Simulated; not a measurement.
A periodic model of amorphous Si₂₄O₄₈Fe:

```xyz
73
Lattice="10.3214 0.0000 0.0000 0.0000 10.3214 0.0000 0.0000 0.0000 10.3214" Properties=species:S:1:pos:R:3 pbc="T T T"
Si     3.4884     9.8616     1.4008
Si     5.6753     1.7619     1.5716
Si     3.9571     3.4968    10.0010
Si     9.0910     8.5206     3.1260
Si     9.3740     4.6412     1.0228
Si     7.1138     3.4976     6.4267
Si    10.3058     7.4262     0.6485
Si     6.9011     8.9748     7.5643
Si     9.2217     0.8203     4.5211
Si     1.8896     2.7832     8.0975
Si     1.0192     0.4165     6.7258
Si     9.1015     2.6029     8.9033
Si     2.7134     5.5847     6.7164
Si     2.9581     6.5776     4.0671
Si     7.9368     3.1644     3.3833
Si     5.3810     7.9416     9.8430
Si     4.7689     8.9580     3.9257
Si     9.4642     9.8635     9.0775
Si     5.3027     5.3650     8.1265
Si     6.2756     0.7471     5.7066
Si     8.4538     6.9732     5.7185
Si     1.0860     7.9583     5.9254
Si     6.8303     9.3973     1.5297
Si     1.9926     5.4698     1.2180
O      4.3518     7.4323     4.3913
O      7.7610     3.7539     4.9141
O      9.1985     6.2105     0.5197
O      7.1522     7.9693     6.3351
O      2.1306     1.5658     7.0340
O      0.6649     4.5054     1.4302
O      5.0729    10.1584     5.0047
O      8.1406     2.9045     7.5925
O      5.5351     8.6457     8.4048
O      8.2696     7.5275     4.0375
O      6.5336     2.4554     2.8037
O      8.9467     1.0606     9.4775
O      5.9583     9.0080     2.8406
O      1.7579     9.4688     6.0134
O      4.2725     0.9366     1.7848
O      8.8561     3.6444    10.1511
O      4.1417     6.0996     7.2705
O     10.0497     8.7911    10.1686
O      4.7690     3.9504     8.6852
O      2.7482     6.0013     2.5724
O     10.1710     1.1160     5.8011
O      5.4795     6.3306     9.4684
O      0.0086     7.8188     2.2749
O      6.4790     4.8693     7.0844
O      6.5890     0.5711     0.9090
O      2.2200     4.2308     7.4364
O      8.4497     4.3172     2.3396
O      2.8118     2.4745     9.4262
O      3.4334     9.2639     2.9962
O      1.6840     6.8358     6.9489
O      8.2248     9.0173     8.4956
O      4.1727     8.7480     0.3697
O      5.1688     2.9658     0.6236
O      7.6583     0.5019     4.8381
O      9.1686     2.0542     3.4584
O      6.5881     0.1978     7.1767
O      8.3574     9.4034     1.9941
O      2.8783     5.3242     5.1033
O      1.9120    10.0710     1.2198
O      6.6827     8.1938     0.4613
O      0.3217     2.8295     8.4649
O      1.6557     7.5596     4.3981
O      9.8187     8.0620     6.0463
O      1.4679     6.7824     0.3711
O      9.9318     9.7815     3.8602
O      5.9829     2.3374     5.9977
O      3.1633     4.7100     0.4099
O      0.3915    10.1264     8.0814
Fe     1.4073     9.3521     2.9174
```

These are PBE, scalar-relativistic without spin-orbit coupling (plane waves to 420 eV, PAW) values and carry that method's errors. In the spin-polarised cell the level spacing at the Fermi energy can part levels of unlike spin.

It comes from a melt-quench run on a machine-learned potential (CHGNet), relaxed afterwards by DFT. O atoms were pushed apart under 1.9 Å during the dynamics, to hinder bonds among them. The hot cell started wider than the set density and was brought back towards it in steps. It is the lowest in DFT energy of 2 quenches. It is a model cell: composition and starting density were chosen by hand, and all elements were melted together. No dispersion term was used. Its density started from a set value of 2.26 and ended at 2.26 g/cm³. The simulated quench (nominally 480 K/ps over its main leg) is rapid and tends to freeze in more defects than a deposited or slowly cooled glass has. Values belong to this one cell and scatter from quench to quench. The volume was held where the preparation left it, at a PBE pressure of 0.5 GPa. Stress components on the final sampling reach 2.0 GPa. On a 2×2×2 Γ-centred mesh force components of up to 0.13 eV/Å stay, since the relaxation ran on the zone centre alone.

Neighbours within Si-Si 2.60 Å, Si-O 1.94 Å, Si-Fe 2.67 Å, O-O 1.58 Å, O-Fe 2.38 Å, Fe-Fe 2.90 Å count as bonded. Two cations that share two anions don't count as bonded, nor two that share one unless they lie closer than Si-Si 2.38 Å, Si-Fe 2.60 Å, Fe-Fe 2.82 Å.

Task: Give the coordination numbers, mean bond lengths and angles.

Result: 
* **Mean coordination of Si by anions**: 3.96 (1 with 3, 23 with 4)
* **Mean coordination of O**: 2.08 (44 with 2, 4 with 3)
* **Mean coordination of Fe by anions**: 5.00 (1 with 5)
* **Mean Si-O bond**: 1.642 Å (spread 0.033 Å, 95 counted)
* **Mean O-Fe bond**: 2.105 Å (spread 0.144 Å, 5 counted)
* **Bond angle at Si**: mean 109.1°, spread 6.5°
* **Bond angle at O**: mean 134.6°, spread 18.5°
* **Bond angle at Fe**: mean 104.0°, spread 28.4°

Task: Which atoms depart from the most common coordination of their element?

Result: Si21 has 3 (O28 1.75 Å, O67 1.78 Å, O34 1.78 Å); O47 has 3 (Si4 1.66 Å, Si7 1.67 Å, Fe73 2.17 Å); O53 has 3 (Si17 1.66 Å, Si1 1.70 Å, Fe73 2.03 Å); O66 has 3 (Si14 1.66 Å, Si22 1.68 Å, Fe73 2.34 Å); O69 has 3 (Si9 1.67 Å, Si4 1.68 Å, Fe73 2.07 Å).

Task: List the pairs of like atoms that count as bonded by the rules above.

Result: There are none by these rules.
